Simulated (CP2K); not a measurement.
Band structure of La2SeO2 (P-3m1, 5 atoms in the cell).

```
La2SeO2
1.0
    4.08730     0.00000     0.00000
   -2.04365     3.53971     0.00000
    0.00000     0.00000     7.16384
La Se O
2 1 2
Direct
  0.66667   0.33333   0.71158
  0.33333   0.66667   0.28842
  0.00000   0.00000   0.00000
  0.66667   0.33333   0.37596
  0.33333   0.66667   0.62404
```

Level of theory: PBEsol, GPW, DZVP-MOLOPT-SR-GTH basis, GTH-PBE potentials (GTH_POTENTIALS) (CP2K 2026.2).

Settings: CUTOFF = 500 Ry; REL_CUTOFF = 60 Ry; KPOINTS/SCHEME = MONKHORST-PACK 8 8 4; GAMMA_CENTERED = T; XC_FUNCTIONAL = PBE:PBESOL; La/BASIS_SET = DZVP-MOLOPT-SR-GTH-q11; La/POTENTIAL = GTH-PBE-q11; Se/BASIS_SET = DZVP-MOLOPT-SR-GTH-q6; Se/POTENTIAL = GTH-PBE-q6; O/BASIS_SET = DZVP-MOLOPT-SR-GTH-q6; O/POTENTIAL = GTH-PBE-q6; METHOD = GPW; EPS_DEFAULT = 1e-10; EXTRAPOLATION = USE_GUESS.

The starting cell comes from a database of computed structures (which also holds hypothetical and non-ambient phases and stackings), without a prior relaxation at this level. Values carry the incompleteness of an atom-centred basis. The potentials were made for another functional than the one used.

Question: Predict the gap along the standard path and the places of the band edges.

Answer: The gap along the path is 2.18 eV, from A to K; the smallest direct gap on it is 2.58 eV.

Levels in eV from the top of the valence band on the SCF mesh, bands 17 to 21:
| point | 17 | 18 | 19 | 20 | 21 |
|---|---|---|---|---|---|
| Γ | -2.80 | -0.67 | -0.13 | -0.13 | 2.46 |
| M | -1.93 | -1.80 | -1.21 | -0.66 | 2.55 |
| K | -1.78 | -1.76 | -1.76 | -1.30 | 2.18 |
| A | -1.84 | -1.71 | 0.00 | 0.00 | 2.96 |
| L | -1.84 | -1.70 | -0.97 | -0.79 | 3.24 |
| H | -1.49 | -1.39 | -0.99 | -0.99 | 2.68 |

Higher empty bands are left out: an atom-centred basis made for the valence describes them poorly.
